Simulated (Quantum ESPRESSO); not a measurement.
Short convergence ladders for HfN (rocksalt, lowered to I4mm by a displaced atom; 2 atoms in the cell)

```xyz
2
Lattice="1.5901 -1.5901 2.2487 1.5901 1.5901 2.2487 -1.5901 -1.5901 2.2487" Properties=species:S:1:pos:R:3 pbc="T T T"
Hf     0.0354    -0.0354     0.0000
N      0.0000    -3.1801     2.2487
```

Base method: PBEsol, PseudoDojo standard norm-conserving (PBESOL) pseudopotentials (plane waves; Quantum ESPRESSO 7.5).

Base settings: ecutwfc = 85 Ry; occupations = smearing; smearing = fd; degauss = 0.0073499 Ry; potentials = {Hf: Hf.upf, N: N.upf}; K_POINTS = automatic 9 9 9 0 0 0; conv_thr = 1e-09 Ry.

The count of work is k-points × plane waves × bands × iterations; it is no time. Core times come from one kind of shared machine, to one figure; runs under 30 s give none.

**The k-point mesh**

The second cell is the first with its lattice scaled by 0.98.

Only quantities that move along the ladder and can be compared are tabulated.

| K_POINTS | free energy less the last step's (meV/atom) | energy of the compressed cell less the first (meV/atom) | pressure (GPa) | largest difference of a force vector from the last step's (eV/Å) | count of work / last |
|---|---|---|---|---|---|
| automatic 2 2 2 0 0 0 | 34.99 | 43.95 | 0.63 | 0.519 | 0.027 |
| automatic 4 4 4 0 0 0 | -3.14 | 41.74 | 0.54 | 0.016 | 0.11 |
| automatic 6 6 6 0 0 0 | -18.84 | 39.83 | 0.12 | 0.031 | 0.24 |
| automatic 8 8 8 0 0 0 | 3.79 | 41.78 | 0.56 | 0.008 | 0.45 |
| automatic 9 9 9 0 0 0 | -7.14 | 40.54 | 0.29 | 0.000 | 0.73 |
| automatic 10 10 10 0 0 0 | 0.00 | 40.83 | 0.37 | 0.000 | 1.0 |

Coarsest K_POINTS that holds the energy of the compressed cell less the first within 2 meV/atom of the last step, with all finer ones: automatic 4 4 4 0 0 0, at 0.11 of the last step's count of work; the step before is off by 3.1 meV/atom.

Coarsest K_POINTS that holds the free energy within 5 meV/atom: not settled: the last two steps still differ by 7.1 meV/atom, over half the tolerance, so the ladder does not show it.

Coarsest K_POINTS that holds the pressure within 0.1 GPa: not settled: the last two steps still differ by 0.08 GPa, over half the tolerance, so the ladder does not show it.

**The k-point mesh at a smearing width of 0.05 eV**

In this ladder: degauss = 0.0036749 Ry.

Only quantities that move along the ladder and can be compared are tabulated.

| K_POINTS | free energy less the last step's (meV/atom) | pressure (GPa) | largest difference of a force vector from the last step's (eV/Å) | count of work / last | core time / last (rough) |
|---|---|---|---|---|---|
| automatic 5 5 5 0 0 0 | -9.69 | 0.17 | 0.032 | 0.028 | – |
| automatic 8 8 8 0 0 0 | 7.30 | 0.52 | 0.003 | 0.081 | 0.10 |
| automatic 9 9 9 0 0 0 | -4.52 | 0.27 | 0.018 | 0.13 | 0.2 |
| automatic 14 14 14 0 0 0 | 1.08 | 0.31 | 0.004 | 0.45 | 0.6 |
| automatic 20 20 20 0 0 0 | 0.00 | 0.27 | 0.000 | 1.0 | 1 |

Coarsest K_POINTS that holds the forces within 0.01 eV/Å of the last step, with all finer ones: automatic 14 14 14 0 0 0, at 0.45 of the last step's count of work; the step before is off by 0.018 eV/Å.

Coarsest K_POINTS that holds the free energy within 5 meV/atom of the last step, with all finer ones: automatic 9 9 9 0 0 0, at 0.13 of the last step's count of work and about 0.2 of the last step's time; the step before is off by 7.3 meV/atom.

Coarsest K_POINTS that holds the pressure within 0.2 GPa of the last step, with all finer ones: automatic 9 9 9 0 0 0, at 0.13 of the last step's count of work and about 0.2 of the last step's time; the step before is off by 0.24 GPa.

**The number of bands**

The mesh stays at the base's, so the ladder's end is converged at best in this setting alone.

Only quantities that move along the ladder and can be compared are tabulated.

```csv
nbnd,free energy less the last step's (meV/atom),largest difference of a force vector from the last step's (eV/Å)
9,2.02,0.039
11,0.00,0.000
13,0.00,0.000
25,0.00,0.000
```

Coarsest nbnd that holds the forces within 0.02 eV/Å of the last step, with all finer ones: 11; the step before is off by 0.039 eV/Å.

Coarsest nbnd that holds the free energy within 1 meV/atom of the last step, with all finer ones: 11; the step before is off by 2.0 meV/atom.

On the base run: the starting cell has typed, rounded lattice constants, without a prior relaxation at this level. Its lattice was rescaled by up to half a per cent. One atom was moved a little off its site on purpose.
